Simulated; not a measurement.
Consider MgS in the rock salt structure (space group Fm-3m, No. 225; a = 5.155 Å).

Calculations: unnamed code, PBE-D3(BJ), PAW, cutoff 420 eV, no SOC.

One change was made to it. Results:

| quantity | base | after |
|---|---|---|
| electron mass | 0.53 mₑ along k, 0.29 mₑ across (at X) | 0.54 mₑ along k, 0.29 mₑ across (at X) |
| hole mass (degenerate bands, along [100]) | 0.26, 0.92, 0.92 mₑ (at Γ) | 0.27, 0.85, 0.85 mₑ (at Γ) |
| gap character | indirect, Γ → X | indirect, Γ → X |
| volume per atom | 17.13 Å³ | 15.82 Å³ |

### Question
What was done to the base?
(A) pressure 7.5 GPa
(B) pressure 0.3 GPa
(C) pressure −2 GPa

### Answer
A, pressure 7.5 GPa. The clear drop in volume shows it. The electron mass does not: along k it is 0.53 mₑ at −2 GPa and 0.51 mₑ at 0.3 GPa, a numerical scatter at least as large as its change in the table.

Load acts through the strain it causes; cell and atoms are relaxed under it. Masses are band curvatures over ±0.01 Å⁻¹ around the edge. Along k means along the line from Γ to the band edge. Whether these cells are dynamically stable was not tested. Competing high-pressure phases were not computed. The base started in Pnma and relaxed to Fm-3m at this level.
